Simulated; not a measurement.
Take a 16-atom supercell of AlN in the wurtzite structure (space group P6_3mc, No. 186) at its relaxed geometry as the base.

```yaml
crystal:
  lattice:
    - [6.21340, 0.00000, 0.00000]
    - [-3.10670, 5.38097, 0.00000]
    - [3.10670, 5.38097, 4.97846]
  atoms:
    - { symbol: Al, position: [0.17007, 0.33674, 0.99659] }
    - { symbol: Al, position: [0.17007, 0.83674, 0.99659] }
    - { symbol: Al, position: [0.67007, 0.33674, 0.99659] }
    - { symbol: Al, position: [0.67007, 0.83674, 0.99659] }
    - { symbol: Al, position: [0.83674, 0.67007, 0.49659] }
    - { symbol: Al, position: [0.83674, 0.17007, 0.49659] }
    - { symbol: Al, position: [0.33674, 0.67007, 0.49659] }
    - { symbol: Al, position: [0.33674, 0.17007, 0.49659] }
    - { symbol: N, position: [0.78846, 0.95513, 0.37821] }
    - { symbol: N, position: [0.78846, 0.45513, 0.37821] }
    - { symbol: N, position: [0.28846, 0.95513, 0.37821] }
    - { symbol: N, position: [0.28846, 0.45513, 0.37821] }
    - { symbol: N, position: [0.45513, 0.28846, 0.87821] }
    - { symbol: N, position: [0.45513, 0.78846, 0.87821] }
    - { symbol: N, position: [0.95513, 0.28846, 0.87821] }
    - { symbol: N, position: [0.95513, 0.78846, 0.87821] }
```

Method: r2SCAN/PAW, no SOC.

Base values:

| Quantity | Result |
|---|---|
| Mean distance from the defect site to its nearest host atoms | 189 pm |
| Pressure | 0.0 GPa |

Perturbation: a neutral Al vacancy, atoms relaxed at fixed cell, starting from a slightly rattled geometry.

### Question
Estimate the effect on the mean distance from the defect site to its nearest host atoms.

### Answer
The mean distance from the defect site to its nearest host atoms grows by 22 pm (189 pm → 211 pm).

### Question
Predict the new pressure.

### Answer
The pressure goes from zero to 5.4 GPa.

### Question
Predict the new largest displacement of a host atom from its site in the perfect cell.

### Answer
The largest displacement of a host atom from its site in the perfect cell is 0.30 Å.

Other spin states of the vacancy were not ruled out. The cell is small, so the values are those of an ordered compound at a high defect concentration; dilute-limit values will differ. The defect cell is spin-polarised and ends with 3.0 μB.
